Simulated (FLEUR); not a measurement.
**Short convergence ladders for InAs (R3m, 2 atoms in the cell)**

```yaml
crystal:
  lattice:
    - [0.00000, 3.02091, 3.02091]
    - [3.02091, 0.00000, 3.02091]
    - [3.02091, 3.02091, 0.00000]
  atoms:
    - { symbol: In, position: [0.00478, 0.00478, 0.00478] }
    - { symbol: As, position: [0.25000, 0.25000, 0.25000] }
```

Base method: LDA (Perdew-Zunger), all-electron FLAPW (FLEUR), scalar-relativistic valence run with FLEUR.

Base settings: Kmax = 3.5 1/bohr; GmaxXC = 12.2 1/bohr; xcFunctional = pz; jspins = 1; l_soc = F; mode = hist; fermiSmearingEnergy = 0.00183747 Htr; mesh (inpgen div1-3) = 3 3 3; inpgen gamma flag = false; Gmax = 12.2 1/bohr.

Core times come from one kind of shared machine, to one figure; runs under 30 s give none.

**The k-point mesh at a smearing width of 0.02 eV**

In this ladder: fermiSmearingEnergy = 0.00073499 Htr. Moved along: kpt_gamma.

Only quantities that move along the ladder and can be compared are tabulated.

```csv
kpt_div,free energy less the last step's (meV/atom),largest difference of a force vector from the last step's (eV/Å),core time / last (rough)
4 4 4,75.41,0.026,–
6 6 6,11.61,0.007,0.08
9 9 9,0.15,0.002,0.3
15 15 15,0.00,0.000,1
```

Coarsest kpt_div that holds the forces within 0.02 eV/Å of the last step, with all finer ones: 6 6 6, at about 0.08 of the last step's time; the step before is off by 0.026 eV/Å.

Coarsest kpt_div that holds the free energy within 5 meV/atom of the last step, with all finer ones: 9 9 9, at about 0.3 of the last step's time; the step before is off by 12 meV/atom.

**The width of Fermi-Dirac smearing**

In this ladder: kpt_div = 5 5 5.

Narrow widths need finer meshes than wide ones, so the last steps can hold mesh noise.

Only quantities that move along the ladder and can be compared are tabulated; pressure and forces are left out, as mesh noise rules them at narrow widths.

```tsv
fermiSmearingEnergy	free energy less the last step's (meV/atom)	energy extrapolated to zero width less the last step's (meV/atom)
0.0367493 Htr	-481.36	157.72
0.0183747 Htr	-66.00	32.70
0.0110248 Htr	-13.43	7.05
0.00367493 Htr	0.00	0.00
```

Widest fermiSmearingEnergy that holds the energy extrapolated to zero width within 2 meV/atom: not settled: the last two steps still differ by 7.0 meV/atom, over half the tolerance, so the ladder does not show it.

Widest fermiSmearingEnergy that holds the free energy within 5 meV/atom: not settled: the last two steps still differ by 13 meV/atom, over half the tolerance, so the ladder does not show it.

On the base run: the starting cell has typed, rounded lattice constants, without a prior relaxation at this level. Its lattice was rescaled by up to half a per cent. One atom was moved a little off its site on purpose. Values depend on the basis (sphere radii, cutoffs, local orbitals), which need not be converged. No gap is read from this output.

Left out of this page: 2 runs of the series outside the window shown, repeating another row's setting, or not comparable.
